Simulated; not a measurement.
# W under a change: uniaxial strain ε_zz = −1.00 %

The parent structure is W in the bcc (W type) structure (space group Im-3m, No. 229; a = 3.184 Å; relaxed with 0.1 eV smearing). Axes: x, y, z lie along the cube axes.

It is then changed as follows: the cell is compressed by 1.00 % along z with no lateral relaxation; the atoms relax in the strained cell.

The values are results of PBE/PAW, spin-orbit coupling left out, not measurements. Γ-centred 29×29×29 mesh, Fermi–Dirac width 0.1 eV.

The volume per atom decreases by 0.16 Å³ to 15.98 Å³ and the space group goes from Im-3m (No. 229) to I4/mmm (No. 139). The shortest interatomic distance shrinks by 0.009 Å to 2.748 Å and the energy goes up by 2.6 meV/atom. The pressure (mean of the normal stresses, compression positive) goes from zero to 3.1 GPa and the band gap stays zero. The stress (xx, yy, zz, yz, xz, xy; compression positive) amounts to (2.0, 2.0, 5.3, 0.0, 0.0, 0.0) GPa.

Stability against distortions was not tested. The final runs are not spin-polarised.
